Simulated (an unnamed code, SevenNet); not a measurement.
## Lattice parameter a of antifluorite Rb2S at several levels of theory

No measured value is used here.

| level (code) | value (Å) |
|---|---|
| SevenNet-0 | 7.838 |
| LDA (unnamed code) | 7.525 |
| PBE (unnamed code) | 7.832 |
| PBE-D3(BJ) (unnamed code) | 7.707 |
| r²SCAN (unnamed code) | 7.771 |
| r²SCAN+rVV10 (unnamed code) | 7.706 |

Cutoffs differ between the levels. The unnamed code's density-functional and Hartree–Fock values are scalar-relativistic unless marked +SOC, with PAW data made under PBE.

Machine-learned potentials (SevenNet-0) are trained on DFT data: a solid inside that data is no test of them.

The unnamed code is a quantum-chemistry and plane-wave program.
